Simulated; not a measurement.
Start of a relaxation of germanene on germanene on germanene (facing Ge atop Ge, held by symmetry; germanene a predicted or substrate-bound sheet, here free):

```yaml
crystal:
  lattice:
    - [4.02076, 0.00000, 0.00000]
    - [-2.01038, 3.48208, 0.00000]
    - [0.00000, 0.00000, 26.74000]
  atoms:
    - { symbol: Ge, position: [0.33333, 0.66667, 0.33657] }
    - { symbol: Ge, position: [0.66667, 0.33333, 0.36200] }
    - { symbol: Ge, position: [0.66667, 0.33333, 0.48728] }
    - { symbol: Ge, position: [0.33333, 0.66667, 0.51272] }
    - { symbol: Ge, position: [0.33333, 0.66667, 0.63800] }
    - { symbol: Ge, position: [0.66667, 0.33333, 0.66343] }
```

These are PBE+D3(BJ) (plane waves to 420 eV, PAW) values and carry that method's errors. Scalar-relativistic, without spin–orbit coupling. Its k-point mesh 12×12×1, Fermi–Dirac width 0.05 eV. A dipole correction is on.

Held fixed: the whole cell; free forces relaxed under 0.012 eV/Å.

Q: What does it relax into, and how much energy is released?

A: The energy falls by 0.677 eV, and the end has space group P-3m1, which the start had and the run cannot lower; the largest move of an atom within the cell is 0.752 Å (Ge2).

```yaml
crystal:
  lattice:
    - [4.02076, 0.00000, 0.00000]
    - [-2.01038, 3.48208, 0.00000]
    - [0.00000, 0.00000, 26.74000]
  atoms:
    - { symbol: Ge, position: [0.33333, 0.66667, 0.36016] }
    - { symbol: Ge, position: [0.66667, 0.33333, 0.39014] }
    - { symbol: Ge, position: [0.66667, 0.33333, 0.48462] }
    - { symbol: Ge, position: [0.33333, 0.66667, 0.51538] }
    - { symbol: Ge, position: [0.33333, 0.66667, 0.60986] }
    - { symbol: Ge, position: [0.66667, 0.33333, 0.63984] }
```
